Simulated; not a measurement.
**A computed series for YN: response to strain**

The reference is YN in the rock salt structure (space group Fm-3m, No. 225; a = 4.856 Å). Axes: x, y, z lie along the cube axes.

Strains are applied to the cell and any free atomic positions relax; under biaxial strain the out-of-plane vector relaxes too.

The values are results of PBEsol/PAW, scalar-relativistic without spin-orbit coupling, not measurements.

Task: Only one of these keeps a band gap. Which?
A. tensor shear ε_xz = −3.61 %
B. biaxial strain +3.61 %, plane normal [001], relaxed out of plane
C. uniaxial strain ε_yy = −3.43 %
D. tensor shear ε_xy = −0.58 %

Result: D, tensor shear ε_xy = −0.58 %. Computed: tensor shear ε_xy = −0.58 %: 0.05 eV; biaxial strain +3.61 %, plane normal [001], relaxed out of plane: zero; tensor shear ε_xz = −3.61 %: zero; uniaxial strain ε_yy = −3.43 %: zero

A case with no gap was solved on a k-mesh chosen for an insulator, which is coarse for it. Whether these cells are dynamically stable was not tested. The base started in Pnma and relaxed to Fm-3m at this level. The final runs are not spin-polarised. The zero or small gap of YN can change with the level of theory.
